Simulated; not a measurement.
## TaC: response to strain

The parent structure is TaC in the rock salt structure (space group Fm-3m, No. 225; a = 4.4759 Å; relaxed with 0.1 eV smearing). Axes: x, y, z lie along the cube axes.

Strains are applied to the cell and any free atomic positions relax; under biaxial strain the out-of-plane vector relaxes too; under stress the whole cell relaxes.

Levels (PAW): PBE (420 eV, without spin-orbit coupling); r2SCAN (500 eV, no SOC).

The base cell above is that of PBE; each level relaxes its own structures.

Notes on the quantities. energy relative to the base: free energy F.

```json
[
 {"case": "biaxial strain −3.41 %, plane normal [001], relaxed out of plane", "energy relative to the base, PBE": "+74 meV/atom", "energy relative to the base, r2SCAN": "+76 meV/atom"},
 {"case": "biaxial strain +3.53 %, plane normal [001], relaxed out of plane", "energy relative to the base, PBE": "+61 meV/atom", "energy relative to the base, r2SCAN": "…"},
 {"case": "biaxial strain +1.43 %, plane normal [110], relaxed out of plane", "energy relative to the base, PBE": "+9.3 meV/atom", "energy relative to the base, r2SCAN": "+9.7 meV/atom"},
 {"case": "biaxial strain −4.86 %, plane normal [111], relaxed out of plane", "energy relative to the base, PBE": "+113 meV/atom", "energy relative to the base, r2SCAN": "+119 meV/atom"},
 {"case": "biaxial strain −1.86 %, plane normal [111], relaxed out of plane", "energy relative to the base, PBE": "+16 meV/atom", "energy relative to the base, r2SCAN": "…"},
 {"case": "biaxial strain −0.13 %, plane normal [111], relaxed out of plane", "energy relative to the base, PBE": "+0.1 meV/atom", "energy relative to the base, r2SCAN": "+0.1 meV/atom"},
 {"case": "isotropic strain −3.44 %", "energy relative to the base, PBE": "+135 meV/atom", "energy relative to the base, r2SCAN": "+140 meV/atom"},
 {"case": "isotropic strain +2.12 %", "energy relative to the base, PBE": "+43 meV/atom", "energy relative to the base, r2SCAN": "…"},
 {"case": "uniaxial strain ε_yy = +0.54 %", "energy relative to the base, PBE": "+0.7 meV/atom", "energy relative to the base, r2SCAN": "…"},
 {"case": "uniaxial stress, 2 GPa tension along z", "energy relative to the base, PBE": "+0.2 meV/atom", "energy relative to the base, r2SCAN": "+0.2 meV/atom"},
 {"case": "strain tensor (xx, yy, zz, yz, xz, xy) = (+0.62, −2.14, −0.02, −0.92, +1.01, −1.50) %", "energy relative to the base, PBE": "+23 meV/atom", "energy relative to the base, r2SCAN": "…"},
 {"case": "uniaxial stress, 3 GPa tension along x", "energy relative to the base, PBE": "+0.5 meV/atom", "energy relative to the base, r2SCAN": "…"}
]
```

Some entries are withheld; estimate them.


- biaxial strain +3.53 %, plane normal [001], relaxed out of plane, energy relative to the base, r2SCAN: +63 meV/atom
- biaxial strain −1.86 %, plane normal [111], relaxed out of plane, energy relative to the base, r2SCAN: +16 meV/atom
- isotropic strain +2.12 %, energy relative to the base, r2SCAN: +44 meV/atom
- uniaxial strain ε_yy = +0.54 %, energy relative to the base, r2SCAN: +0.7 meV/atom
- strain tensor (xx, yy, zz, yz, xz, xy) = (+0.62, −2.14, −0.02, −0.92, +1.01, −1.50) %, energy relative to the base, r2SCAN: +24 meV/atom
- uniaxial stress, 3 GPa tension along x, energy relative to the base, r2SCAN: +0.5 meV/atom

The two levels differ by at most about 5.7 meV/atom. They put the cases in the same order.

A biaxial case was relaxed in a doubled cell and then solved in the primitive one. Stability under load was not tested beyond the relaxation. The final runs are not spin-polarised. An odd electron count without spin: TaC.
